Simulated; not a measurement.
Base system: AlN in the wurtzite structure (space group P6_3mc, No. 186; a = 3.130 Å, c = 5.018 Å). Axes: x lies along a and z along c of the hexagonal cell.

Calculations: PBE, PAW, 420 eV (without spin-orbit coupling).

Strains are applied to the cell and any free atomic positions relax.

One change was made to it. Results:

The valence-band top at Γ (three highest levels, from the VBM) changes from 0.00, -0.20, -0.20 eV to 0.00, -0.23, -0.26 eV; the band gap decreases by 0.037 eV, from 4.03 eV to 4.00 eV; the energy goes up by 2.6 meV/atom.

**Question.** What was done to the base?
A) tensor shear ε_xz = +0.67 %
B) tensor shear ε_xz = +1.33 %
C) tensor shear ε_xz = +1.67 %

**Answer.** B, tensor shear ε_xz = +1.33 %. For comparison, the valence-band top at Γ in the other runs: tensor shear ε_xz = +0.67 % gives 0.00, -0.21, -0.22 eV; tensor shear ε_xz = +1.67 % gives 0.00, -0.25, -0.29 eV.

No phonon test of stability was made.
